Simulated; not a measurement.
Cost and result by functional for the surface energy of the (010) surface of C54 TiSi2 (axes named a < b < c, so the normal is the middle axis, often called a in papers) in its 1x1 cell (cut with top plane Si, bottom plane Si), outermost plane spacing 0.72 Å in the ideal cut, in the program (plane waves, PAW). Single points on the PBE structure, on one kind of machine; costs are rough ratios of the slab run's core time (references not counted) to the cheapest single point. r2SCAN's cost holds its higher cutoff (500 against 420 eV). Differences are taken against r2SCAN for comparison alone: no measured value is at hand, so the table doesn't rank accuracy.

Set-up: 15 atoms, Si10Ti5, 9.7 Å thick at the start (thin: gaps and levels are the slab's own); mesh 9x9x1; 0.1 eV smearing; dipole correction on; all atoms relaxed; start symmetry kept, larger cells not searched; no spin, no spin-orbit, no U. These notes are the PBE run's.

```
functional                     relative cost  surface energy (J/m²)  less r2SCAN (J/m²)
-----------------------------  -------------  ---------------------  ------------------
LDA                                        1                   2.24                0.29
PBEsol                                     1                   2.17                0.22
RPBE                                       1                   1.72               -0.22
r2SCAN                                     2                   1.94                0.00
PBE (the relaxed run's value)              –                   1.89               -0.05
```

The values span 0.52 J/m², while the single points' costs differ by a factor of roughly 2. Differences are of unrounded values.

The program is an electronic-structure code.
